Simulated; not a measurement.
Base system: Ca$_{2}$FeH$_{6}$ (space group Fm-3m, No. 225; a = 6.929 Å; non-magnetic; a cell from a computed database, its experimental status unchecked). Axes: x, y, z lie along the cube axes.

Level of theory: PBEsol (PAW; 420 eV plane waves; spin-orbit coupling left out).

A first run, uniaxial strain ε_xx = −0.45 %, gives secant values C11 ≈ 140 GPa and C12 ≈ 22 GPa from its stress. A second run applies biaxial strain +2.60 %, plane normal [001], relaxed out of plane.

**Question.** What does linear elasticity predict for −ε⊥/ε∥ in the second run, and what does the run give?

**Answer.** Linear elasticity: 2 C12/C11 = 0.31. The run gives 0.37; any difference comes from nonlinear terms at these strains and numerical noise.

Whether these cells are dynamically stable was not tested. Seeded moments were not kept for the base. All final runs are without spin polarisation.
